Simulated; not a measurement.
BeTe in the zinc blende type, held in plane at the (111) lattices named and relaxed along the normal. Left out are strains over 5 % and unequal in-plane strains.

Values marked by level come from PBE (plane waves to 420 eV, PAW); r2SCAN (plane waves to 500 eV, PAW); PBE with spin-orbit coupling (plane waves to 420 eV, PAW); HSE06 (plane waves to 420 eV, PAW); HSE06 with spin-orbit coupling (plane waves to 420 eV, PAW). Geometries and values that name no level are of the first. Values not marked SOC have no spin–orbit coupling. HSE06 ran on meshes of its own (6×6×2); its edges and gaps are taken over the mesh and over extra points off it, mostly where PBE has its edges.

```csv
in-plane lattice of,in-plane strain (%),strain along the normal (%)
ZnS,-3.890,1.57
Si,-3.420,1.37
ZnSe,1.220,withheld
GaAs,1.450,-0.57
Ge,1.750,-0.66
CdS,4.640,-1.67
```

**Question.** Fit y = a + b x to the rows shown by least squares, with x the second column and y the third, and predict the withheld row.

**Answer.** The fit gives a = 0.049 and b = -0.384, with a root-mean-square miss of 0.045 on the rows shown. At x = 1.220 it predicts -0.42; the run gives -0.50, a miss of +0.08.
